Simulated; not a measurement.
The reference is LiCl in the rock salt structure (space group Fm-3m, No. 225; a = 5.1504 Å). Axes: x, y, z lie along the cube axes.

(Cell as relaxed with PBE.)

Levels (PAW): PBE (420 eV, no SOC); r2SCAN (500 eV, scalar-relativistic without spin-orbit coupling).

Each level relaxes its own structure.

```
base                      PBE    r2SCAN
-------------------  --------  --------
volume per atom      17.08 Å³  16.70 Å³
lattice parameter a   5.150 Å   5.112 Å
band gap              6.26 eV   7.29 eV
```

Perturbation: the symmetric strain tensor [-0.0163 -0.0086 0.0144; -0.0086 0.0113 0.0060; 0.0144 0.0060 0.0126], atoms relaxed at fixed cell.

| quantity | PBE | r2SCAN |
|---|---|---|
| band gap | 6.10 eV | (withheld) |
| stress (xx, yy, zz, yz, xz, xy; compression positive) | (0.41, -0.44, -0.45, -0.26, -0.73, 0.42) GPa | (withheld) |
| energy relative to the base (free energy F) | +2.6 meV/atom | (withheld) |
| shortest interatomic distance | 2.534 Å | (withheld) |

**Question.** Given the PBE results, estimate those of r2SCAN.

**Answer.** 
- band gap, r2SCAN: 7.11 eV
- stress (xx, yy, zz, yz, xz, xy; compression positive), r2SCAN: (0.58, -0.53, -0.55, -0.28, -0.80, 0.47) GPa
- energy relative to the base (free energy F), r2SCAN: +3.0 meV/atom
- shortest interatomic distance, r2SCAN: 2.515 Å

PBE's band gap lies 1.017 eV below r2SCAN's; PBE's energy relative to the base lies 0.4 meV/atom below r2SCAN's; PBE's shortest interatomic distance lies 0.019 Å above r2SCAN's (0.7 %). Neither level is exact; r2SCAN is the comparison here, not a measurement.

Stability against distortions was not tested.
